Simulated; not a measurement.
Base system: Au in the fcc (Cu type) structure (space group Fm-3m, No. 225; relaxed with 0.1 eV smearing).

```
CELL_PARAMETERS angstrom
      0.00000     2.07897     2.07897
      2.07897     0.00000     2.07897
      2.07897     2.07897     0.00000
ATOMIC_POSITIONS crystal
  Au 0.00000 0.00000 0.00000
```

Cartesian axes are those of the cell as printed.

Computed with PBE, PAW, 420 eV (no spin-orbit coupling), earlier PAW set.

Base values:

```
Quantity                         Result
-----------------------------  --------
Pressure                        0.0 GPa
Shortest interatomic distance  294.0 pm
```

It is then changed as follows: biaxial strain +2.61 %, plane normal [111], relaxed out of plane (Cartesian); in-plane vectors clamped, the third vector and the atoms free.

Predict the new pressure.

The pressure (mean of the normal stresses, compression positive) goes from zero to -1.5 GPa.

What does the calculation give for the energy relative to the base after the change?

The energy rises by 6.9 meV/atom.

What happens to the ratio −ε⊥/ε∥?

The ratio −ε⊥/ε∥ amounts to 1.36.

Estimate the effect on the shortest interatomic distance.

The shortest interatomic distance shrinks by 4.3 pm (294.0 pm → 289.7 pm).

Stability against distortions was not tested.
